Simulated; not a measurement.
Results of PBE (PAW) for Hf3N4 (I-43d, No. 220).

Settings: plane-wave cutoff 520 eV, 8×8×8 k mesh, scalar-relativistic PAW data made under PBE.

Cell (relaxed at this level):

```yaml
crystal:
  lattice:
    - [-3.36722, 3.36722, 3.36722]
    - [3.36722, -3.36722, 3.36722]
    - [3.36722, 3.36722, -3.36722]
  atoms:
    - { symbol: Hf, position: [0.25000, 0.62500, 0.37500] }
    - { symbol: Hf, position: [0.37500, 0.25000, 0.62500] }
    - { symbol: Hf, position: [0.75000, 0.87500, 0.12500] }
    - { symbol: Hf, position: [0.12500, 0.75000, 0.87500] }
    - { symbol: Hf, position: [0.62500, 0.37500, 0.25000] }
    - { symbol: Hf, position: [0.87500, 0.12500, 0.75000] }
    - { symbol: N, position: [0.13282, 0.13282, 0.13282] }
    - { symbol: N, position: [0.86718, 0.50000, 0.00000] }
    - { symbol: N, position: [0.50000, 0.00000, 0.36718] }
    - { symbol: N, position: [0.00000, 0.86718, 0.50000] }
    - { symbol: N, position: [0.36718, 0.50000, 0.00000] }
    - { symbol: N, position: [0.63282, 0.63282, 0.63282] }
    - { symbol: N, position: [0.00000, 0.36718, 0.50000] }
    - { symbol: N, position: [0.50000, 0.00000, 0.86718] }
```

Task: What does this level give for the Voigt–Reuss–Hill bulk modulus, polycrystal shear modulus (Hill average), Young modulus and Poisson ratio?

Result: 
- Voigt–Reuss–Hill bulk modulus = 207 GPa
- polycrystal shear modulus (Hill average) = 117 GPa
- Young modulus = 294 GPa
- Poisson ratio = 0.263

Note: the relaxation could not lower the start's symmetry, so the cell can be a saddle point above a distorted one.

Elastic constants are with the ions relaxed.

Spin–orbit coupling is not included.

The computed numbers hold no vibrational or temperature effects.

Cost on a shared machine: around 100 core-minutes (rough).
